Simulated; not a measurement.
# What biaxial strain +2.50 %, plane normal [001], relaxed out of plane does to HfS2

Base system: HfS2 in the CdI2 type structure (space group P-3m1, No. 164; a = 3.5475 Å, c = 5.5768 Å; layered, stacked along the Cartesian z axis). Axes: x lies along a and z along c of the hexagonal cell.

One thing is altered: tensile biaxial strain of 2.50 % in the plane normal to [001], as in epitaxy on a mismatched substrate; the out-of-plane cell vector and the atoms relax.

Method: Kohn–Sham DFT with the PBEsol-D3(BJ) functional, run with PAW and 420 eV plane waves, without spin-orbit coupling. Settings: 11×11×6 k-points, 0.05 eV Fermi–Dirac smearing.

The volume per atom rises by 0.82 Å³ to 21.08 Å³ and the space group remains P-3m1 (No. 164). The shortest interatomic distance rises by 0.018 Å (2.516 Å → 2.534 Å) and the pressure (mean of the normal stresses, compression positive) drops by 2.70 GPa to -2.69 GPa. The band gap grows by 0.186 eV to 0.63 eV and the gap character stays indirect, Γ → L. The hole mass changes from 0.18 mₑ along c, 3.0 mₑ across (at Γ) to 0.21 mₑ out of plane, 2.2 mₑ in plane (at Γ) and the valence-band top at Γ (three highest levels, from the VBM) goes from 0.00, -0.29, -0.29 eV to 0.00, -0.48, -0.48 eV. The out-of-plane strain amounts to -0.95 % and the ratio −ε⊥/ε∥ is 0.38. The mean in-plane stress (compression positive) amounts to -4.0 GPa.

Final structure (turned so that z lies along the plane normal):

```
HfS2
1.0
    3.63615     0.00000     0.00000
    1.81808     3.14900     0.00000
    0.00000     0.00000     5.52411
Hf S
1 2
Direct
  0.00000   0.00000   0.00000
  0.66667   0.66667   0.25689
  0.33333   0.33333   0.74311
```

With Hf present, leaving out spin-orbit coupling can change the band edges. Effective masses come from finite differences of ±0.01 Å⁻¹. Stability against distortions was not tested.
